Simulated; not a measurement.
## WSe2, element substitutions

Consider WSe2 in the 2H-MoS2 type structure (space group P6_3/mmc, No. 194; a = 3.230 Å, c = 12.411 Å; layered, stacked along the Cartesian z axis).

Each row replaces one element on all its sites; cell and atoms are relaxed.

Levels (PAW, earlier PAW set): PBEsol-D3(BJ) (420 eV, scalar-relativistic without spin-orbit coupling); r2SCAN (500 eV, scalar-relativistic without spin-orbit coupling); PBEsol+SOC (420 eV, noncollinear with spin-orbit coupling).

Band gaps by level, all at the geometries relaxed with PBEsol-D3(BJ):

```json
[
 {"case": "base", "PBEsol-D3(BJ)": "0.67 eV", "r2SCAN": "0.83 eV", "PBEsol+SOC": "0.60 eV"},
 {"case": "W → Re", "PBEsol-D3(BJ)": "zero", "r2SCAN": "zero", "PBEsol+SOC": "zero"},
 {"case": "Se → Mo", "PBEsol-D3(BJ)": "zero", "r2SCAN": "zero", "PBEsol+SOC": "zero"}
]
```

Single points use the geometry relaxed with PBEsol-D3(BJ). Differences between runs with and without spin-orbit coupling are approximate. Spin-orbit coupling, missing from the scalar runs, can matter with W. No phonon test of stability was made. As relaxed here, ReSe2 and Mo2W are hypothetical phases, not in the database extracts checked. The runs without spin-orbit coupling are not spin-polarised. Mo2W changed shape or symmetry markedly on relaxing and may have left the parent's structure type. ReSe2 has a high density of states at the Fermi level and may be magnetic at this level. The program warned that a D3 coordination switch lies within reach, so dispersion energies are less smooth here.
